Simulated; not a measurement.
Gap of zincblende GaN (F-43m) by level, biaxial stress in the (111) plane

```
GaN
1.0
    0.00000     2.24906     2.24906
    2.24906     0.00000     2.24906
    2.24906     2.24906     0.00000
Ga N
1 1
Direct
  0.00000   0.00000   0.00000
  0.25000   0.25000   0.25000
```

Geometry: cell and atoms relaxed with PBEsol, then loaded (compression positive). The program gave the bands at 2 levels on these cells. SOC is spin-orbit coupling.

```json
[
 {"Level": "PBE+SOC", "gap at -16.00 GPa (eV)": "1.053", "gap unloaded (eV)": "1.752", "gap at 12.00 GPa (eV)": "1.866"},
 {"Level": "r2SCAN+SOC", "gap at -16.00 GPa (eV)": "1.436", "gap unloaded (eV)": "2.166", "gap at 12.00 GPa (eV)": "2.291"}
]
```

Problem. Which carries over between levels, the gap or its change?

Solution. Loaded minus unloaded: PBE+SOC -0.699 and 0.114 eV; r2SCAN+SOC -0.730 and 0.125 eV. The unloaded gaps spread over 0.414 eV and the shifts over 0.031 eV, so the levels agree better on the shift. Adding the shifts of PBE+SOC to the unloaded gap of r2SCAN+SOC gives 1.467 and 2.280 eV, against 1.436 and 2.291 eV computed.

 Gaps are resolved to about 0.01 eV; the mean electron masses of the levels agree within half at each load. Every relaxation keeps the zincblende phase, so a transition, a distortion that breaks the symmetry or fracture can't show.

GaN (F-43m) is not the form stable at room temperature and pressure; it is a metastable, high-pressure, high- or low-temperature or hypothetical form.
